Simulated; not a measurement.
For GeS₂ (I-42d, No. 122, 6 atoms in the cell; start mp-7582), PBE-D3(BJ) (PAW) gives:

```
Quantity                              Result
------------------------------  ------------
equilibrium lattice constant a       5.456 Å
lattice parameter c                  9.285 Å
cohesive energy                 3.85 eV/atom
```

What does r²SCAN+rVV10 (plane waves, PAW) give for the same quantities?


- lattice constant a: 5.546 Å (rises by 1.6 %)
- lattice parameter c: 9.092 Å (falls by 2.1 %)
- cohesive energy: 3.80 eV/atom (falls by 0.05 eV/atom)

Changes are worked out from the printed values.

Unless a cell is named, each level is at its own relaxed cell (PBE-D3(BJ) 23.03, r²SCAN+rVV10 23.31 Å³/atom).

Caveats: the relaxation could not lower the start's symmetry, so the cell can be a saddle point above a distorted one (PBE-D3(BJ), r²SCAN+rVV10). The program's density-functional and Hartree–Fock values are scalar-relativistic unless marked +SOC, with PAW data made under PBE.

A start named mp-… is a Materials Project structure, which need not be a measured phase.

The program is a quantum-chemistry and plane-wave code.
